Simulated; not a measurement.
Start of a relaxation of (Zr,Sn)O2 alloy cell SnZr3O8 (polar orthorhombic (Pca2_1) start), prepared with a machine-learned potential:

```xyz
24
Lattice="5.4684 0.0000 0.1124 0.0000 10.2167 0.0000 0.1082 0.0000 5.1887" Properties=species:S:1:pos:R:3 pbc="T T T"
Sn     3.0898     3.8615     1.5116
Zr     2.9949     8.8784     1.5009
Zr     5.3156     3.7530     4.0354
Zr     5.3904     8.8163     4.1198
Zr     2.5814     1.3554     3.9792
Zr     2.6562     6.5087     4.0636
Sn     0.3556     1.2468     1.4554
Zr     0.2607     6.4466     1.4447
O      4.8261     4.7967     0.7039
O      4.7666     9.9212     0.7112
O      3.5946     4.8611     3.2483
O      3.5786     9.8803     3.3095
O      0.8604     0.2472     3.1921
O      0.8444     5.4447     3.2533
O      2.0919     0.3116     0.6477
O      2.0324     5.4038     0.6550
O      1.6188     2.7296     2.5052
O      1.5899     7.8227     2.7348
O      0.7590     2.3538    -0.1964
O      1.2452     7.8237     0.1386
O      3.4932     2.7545    -0.1402
O      3.9794     7.5013     0.1948
O      4.3530     2.3788     2.5614
O      4.3241     7.5023     2.7910
```

Computed with PBE (plane waves to 420 eV, PAW). No spin–orbit coupling. Its k-point mesh 4×2×4, Fermi–Dirac width 0.01 eV.

Held fixed: nothing of the cell; free forces relaxed under 0.03 eV/Å.

Question: What does it relax into, and how much energy is released?

Answer: The energy falls by 0.309 eV, and the end has space group Pc, which the start had and the run cannot lower.

```xyz
24
Lattice="5.4608 0.0000 0.3321 0.0000 10.3171 0.0000 0.3166 0.0000 5.1868" Properties=species:S:1:pos:R:3 pbc="T T T"
Sn     3.1550     3.9843     1.6898
Zr     3.0320     9.1947     1.8242
Zr     5.5248     3.7088     4.2523
Zr     5.4832     8.8476     4.3559
Zr     2.7944     1.4497     4.0863
Zr     2.7528     6.6281     4.1898
Sn     0.4246     1.1742     1.5238
Zr     0.3015     6.2810     1.6582
O      4.8756     4.8467     0.8138
O      4.8397    10.0221     0.9148
O      3.9610     5.0594     3.2786
O      3.9080    10.1591     3.4481
O      1.2306     0.0992     3.1125
O      1.1776     5.3166     3.2820
O      2.1452     0.3118     0.6478
O      2.1093     5.4536     0.7488
O      1.7541     2.7360     2.6082
O      1.6969     7.8345     2.7592
O      0.7061     2.3162    -0.1391
O      0.7252     7.5132     0.0459
O      3.4365     2.8424     0.0269
O      3.4556     7.9625     0.2120
O      4.4845     2.4225     2.7743
O      4.4273     7.6411     2.9252
```
